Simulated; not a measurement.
Results of HSE06 (PAW) for P2O5 (Fdd2, No. 43).

Settings: plane-wave cutoff 500 eV, 6×6×6 k mesh, gaussian smearing 0.02 eV, scalar-relativistic PAW data made under PBE.

Cell (relaxed with r²SCAN):

```xyz
14
Lattice="0.0000 8.1838 2.6608 4.0685 0.0000 2.6608 4.0685 8.1838 0.0000" Properties=species:S:1:pos:R:3 pbc="T T T"
P      3.4162     9.4157     2.1088
P      4.7208     6.9518     2.1088
P      2.6866     5.3239     3.4392
P      5.4504    11.0436     3.4392
O      2.7194     9.1040     3.3389
O      5.4176     7.2635     3.3389
O      7.4518    13.1959     4.6692
O      4.7536    11.3554     4.6692
O      6.1027    12.2756     2.6779
O      4.0685     8.1838     1.3475
O      4.6463    10.4150     2.2440
O      3.4906     5.9525     2.2440
O      5.5249    14.5069     3.5744
O      6.6806    10.0444     3.5744
```

### Question
Give the computed band gap.

### Answer

* **band gap**: 7.63 eV (on the SCF k mesh)

Note: cell and atoms aren't relaxed at this level (largest force component 0.30 eV/Å, pressure -0.6 GPa).

Static lattice: no zero-point or thermal effects.
